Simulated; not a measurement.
The structure below, a hypothetical form of CeO2 built by stacking layers (real ceria is fluorite), was relaxed with PBEsol-D3(BJ), no spin-orbit coupling.

Space group P-3m1 (No. 164); a = b = 3.6703 Å, c = 7.8970 Å, α = β = 90.00°, γ = 120.00°

| atom | site | symmetry | x | y | z |
|---|---|---|---|---|---|
| O | 2c | 3m. | 0.0000 | 0.0000 | 0.1934 |
| Ce | 2d | 3m. | 0.6667 | 0.3333 | 0.2976 |
| O | 2d | 3m. | 0.3333 | 0.6667 | 0.4033 |

Question: Write out a cell with all atoms.

Answer: 
```cif
data_Ce2O4
_chemical_formula_sum 'O4 Ce2'
_space_group_name_H-M_alt 'P 1'
_space_group_IT_number 1
_cell_length_a 3.67032
_cell_length_b 3.67032
_cell_length_c 7.89703
_cell_angle_alpha 90.000
_cell_angle_beta 90.000
_cell_angle_gamma 120.000
loop_
_space_group_symop_operation_xyz
  'x, y, z'
loop_
_atom_site_label
_atom_site_type_symbol
_atom_site_fract_x
_atom_site_fract_y
_atom_site_fract_z
_atom_site_occupancy
O1 O 0.00000 0.00000 0.19340 1
Ce1 Ce 0.66667 0.33333 0.29761 1
O2 O 0.33333 0.66667 0.40326 1
O3 O 0.66667 0.33333 0.59674 1
Ce2 Ce 0.33333 0.66667 0.70239 1
O4 O 0.00000 0.00000 0.80660 1
```
This is the conventional cell.

The state of the f shell was not checked for lower solutions. Relaxations can't break the symmetry they start with, and stability was not tested. Cells without starting moments had no spin polarisation.
